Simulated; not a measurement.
Response to strain in Pd

Start from Pd in the fcc (Cu type) structure (space group Fm-3m, No. 225; a = 3.945 Å; relaxed with 0.1 eV smearing). Axes: x, y, z lie along the cube axes.

Strains are applied to the cell and any free atomic positions relax.

Calculations: PBE (plane waves to 420 eV, PAW, no spin-orbit coupling), earlier PAW set.

Candidates:
(a) uniaxial strain ε_zz = +0.82 %
(b) uniaxial strain ε_xx = −3.21 %
(c) isotropic strain +0.83 %
(d) uniaxial strain ε_zz = +3.76 %

Notes on the quantities. energy relative to the base: free energy F.

Question: Order them by energy relative to the base, lowest first.

Answer: (a) uniaxial strain ε_zz = +0.82 % (+0.6 meV/atom), (c) isotropic strain +0.83 % (+4.8 meV/atom), (b) uniaxial strain ε_xx = −3.21 % (+11 meV/atom), (d) uniaxial strain ε_zz = +3.76 % (+13 meV/atom)

Stability against distortions was not tested. All final runs are without spin polarisation. Pd lies near a magnetic instability that expansion can trigger; it was not tested.

The program is an electronic-structure code.
